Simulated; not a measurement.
How far PBE and PBEsol part for MoN, 4 layers

Consider MoN in the rock salt structure (space group Fm-3m, No. 225; a = 4.3357 Å; a model cell, its experimental status unchecked). Axes: x, y, z lie along the cube axes.

(Cell as relaxed with PBE.)

Levels (PAW): PBE (420 eV, no spin-orbit coupling); PBEsol (420 eV, no SOC).

Each level relaxes its own structure.

```csv
base,PBE,PBEsol
volume per atom,10.19 Å³,9.89 Å³
lattice parameter a,433.6 pm,429.3 pm
band gap,zero,zero
```

It is then changed as follows: a free-standing slab of 4 layers (8 atoms, 2 a layer) is cut normal to the z axis, with 15 Å of vacuum and the in-plane cell held at bulk.

```json
[
 {"quantity": "shortest interatomic distance", "PBE": "204.1 pm", "PBEsol": "202.8 pm"},
 {"quantity": "band gap", "PBE": "zero", "PBEsol": "zero"}
]
```

PBE's shortest interatomic distance lies 1.3 pm above PBEsol's (0.7 %); the two agree on the band gap. Neither level is exact; PBEsol is the comparison here, not a measurement.

Stability against distortions was not tested. All final runs are without spin polarisation. An odd electron count without spin: MoN.
